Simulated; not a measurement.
Consider SiC in the zinc blende structure (space group F-43m, No. 216).

```yaml
crystal:
  lattice:
    - [0.00000, 2.17843, 2.17843]
    - [2.17843, 0.00000, 2.17843]
    - [2.17843, 2.17843, 0.00000]
  atoms:
    - { symbol: Si, position: [0.00000, 0.00000, 0.00000] }
    - { symbol: C, position: [0.25000, 0.25000, 0.25000] }
```

Cartesian axes are those of the cell as printed.

Level of theory: PBEsol (PAW, no SOC).

Strains are applied to the cell and any free atomic positions relax.

One change was made to it. Results:

The valley order (the lowest conduction-band minima on the path, energy above the VBM, named in the base's zone) goes from X along ⟨100⟩ 1.24 eV to X along [001] 1.01 eV; X along [010] 1.06 eV; the energy increases by 9.2 meV/atom; the valence-band top at Γ (three highest levels, from the VBM) becomes 0.00, -0.19, -0.34 eV (base: 0.00, 0.00, 0.00 eV).

**Question.** Which change produced these results?
A. tensor shear ε_xy = +0.57 %
B. tensor shear ε_xy = +0.29 %
C. tensor shear ε_xy = +2.00 %
D. tensor shear ε_xy = +1.71 %
E. tensor shear ε_xy = +1.14 %

**Answer.** D, tensor shear ε_xy = +1.71 %. For comparison, the valley order in the other runs: tensor shear ε_xy = +1.14 % gives X along [001] 1.10 eV; X along [010] 1.12 eV; tensor shear ε_xy = +2.00 % gives X along [001] 0.95 eV; X along [010] 1.03 eV; tensor shear ε_xy = +0.57 % gives X along [001] 1.18 eV; X along [010] 1.19 eV; tensor shear ε_xy = +0.29 % gives X along [001] 1.21 eV; X along [010] 1.21 eV.

The levels and masses belong to the bands next to the band gap. No phonon test of stability was made.
